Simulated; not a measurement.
**SnTe, response to strain**

The parent structure is SnTe in the rock salt structure (space group Fm-3m, No. 225).

```xyz
2
Lattice="0.0000 3.2046 3.2046 3.2046 0.0000 3.2046 3.2046 3.2046 0.0000" Properties=species:S:1:pos:R:3 pbc="T T T"
Te     0.0000     0.0000     0.0000
Sn     3.2046     3.2046     3.2046
```

Cartesian axes are those of the cell as printed.

Strains are applied to the cell and any free atomic positions relax; under biaxial strain the out-of-plane vector relaxes too.

The values are results of DFT with PBE, PAW potentials and a 420 eV plane-wave cutoff, no spin-orbit coupling, earlier PAW set, not measurements.

Notes on the quantities. energy relative to the base: free energy F; pressure: mean of the normal stresses, compression positive.

```csv
variant,energy relative to the base,band gap,volume per atom,pressure
base,0 meV/atom,0.05 eV,32.91 Å³,0.01 GPa
"biaxial strain +3.11 %, plane normal [001], relaxed out of plane",+21 meV/atom,0.16 eV,34.92 Å³,-1.98 GPa
"biaxial strain −4.05 %, plane normal [110], relaxed out of plane",+32 meV/atom,zero,31.11 Å³,2.7 GPa
"biaxial strain +0.19 %, plane normal [110], relaxed out of plane",+0.1 meV/atom,zero,33.00 Å³,-0.1 GPa
tensor shear ε_xz = +0.39 %,+0.1 meV/atom,zero,32.91 Å³,0.0 GPa
```

A biaxial case was relaxed in a doubled cell and then solved in the primitive one. With Te present, leaving out spin-orbit coupling can change the band edges. Whether these cells are dynamically stable was not tested. All final runs are without spin polarisation. Gaps under 0.05 eV, about the width of the smearing, are given as zero. A zero or small gap of SnTe can be the functional's error rather than a property of the material.
